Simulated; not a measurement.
Consider BN in the h-BN type structure (space group P6_3/mmc, No. 194; a = 2.5006 Å, c = 6.5258 Å).

Method: DFT with r2SCAN+rVV10, PAW potentials and a 500 eV plane-wave cutoff, no SOC.

One change was made to it. Results:

```
quantity                                     base               after
-----------------------------  ------------------  ------------------
volume per atom                           8.83 Å³            17.64 Å³
space group                    P6_3/mmc (No. 194)  P6_3/mmc (No. 194)
c/a ratio                                   2.610               2.481
width of the top valence band             3.33 eV             3.44 eV
```

### Question
Name the change that was made.
A. B → Ge
B. N → P
C. B → Ga
D. N → F

### Answer
B, N → P. For comparison, the volume per atom in the other runs: N → F gives 14.96 Å³; B → Ga gives 11.10 Å³; B → Ge gives 12.58 Å³.

A substituted structure can be a hypothetical phase: it was relaxed in the symmetry of its start and not tested for stability.
